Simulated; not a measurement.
The parent structure is CuRhO₂ (space group R-3m, No. 166; a = 3.0712 Å, c = 16.9149 Å (hexagonal axes)). Axes: x lies along a and z along c of the hexagonal cell.

One thing is altered: compressive biaxial strain of 1.08 % in the plane normal to [001], as in epitaxy on a mismatched substrate; the out-of-plane cell vector and the atoms relax.

Levels (PAW): PBEsol (420 eV, no spin-orbit coupling); PBEsol+SOC (420 eV, spin-orbit coupling included).

The geometry is relaxed with PBEsol.

| Item | Result |
|---|---|
| PBEsol gap character | indirect, S₂–F (13 % along) → k = (0, 1/3, -0.417) in the run's primitive reciprocal basis |
| PBEsol pressure | 1.55 GPa |
| PBEsol lowest conduction level above the VBM at special points | F 1.89 eV; S₀ 2.00 eV; S₂ 2.00 eV; H₀ 2.04 eV |

What does PBEsol+SOC give at this geometry for the gap character, pressure and lowest conduction level above the VBM at special points?

The gap character stays indirect, S₂–F (13 % along) → k = (0, 1/3, -0.417) in the run's primitive reciprocal basis; the pressure rises by 0.18 GPa, from 1.55 GPa to 1.73 GPa; the lowest conduction level above the VBM at special points becomes F 1.89 eV; S₀ 1.99 eV; S₂ 1.99 eV; H₀ 2.03 eV (PBEsol: F 1.89 eV; S₀ 2.00 eV; S₂ 2.00 eV; H₀ 2.04 eV).

Single points use the geometry relaxed with PBEsol. The spin-orbit shifts are approximate. No phonon test of stability was made. No Hubbard U is applied. The runs without spin-orbit coupling are not spin-polarised.
